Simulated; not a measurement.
The reference is ZrS2 in the CdI2 type structure (space group P-3m1, No. 164; layered, stacked along the Cartesian z axis).

```
CELL_PARAMETERS angstrom
      3.63482     0.00000     0.00000
     -1.81741     3.14785     0.00000
      0.00000     0.00000     5.71960
ATOMIC_POSITIONS crystal
  Zr 0.00000 0.00000 0.00000
  S  0.33333 0.66667 0.25534
  S  0.66667 0.33333 0.74466
```

Cartesian axes are those of the cell as printed.

The values are results of PBE-D3(BJ) (PAW, no spin-orbit coupling), not measurements.

Base values:

| Property | Value |
|---|---|
| Valence-band top at Γ | 0.00, -0.24, -0.24 eV |
| Smallest direct gap | 1.41 eV |

Modification: the cell is compressed by 2.00 % along x with no lateral relaxation; the atoms relax in the strained cell.

Task: Predict the new valence-band top at Γ, stress, energy relative to the base and smallest direct gap.

Result: The valence-band top at Γ (three highest levels, from the VBM) changes from 0.00, -0.24, -0.24 eV to 0.00, -0.13, -0.25 eV; the stress (xx, yy, zz, yz, xz, xy; compression positive) amounts to (2.90, 0.52, 0.17, -0.10, 0.00, 0.00) GPa; the energy increases by 3.9 meV/atom; the smallest direct gap falls by 0.04 eV to 1.37 eV.

No phonon test of stability was made.
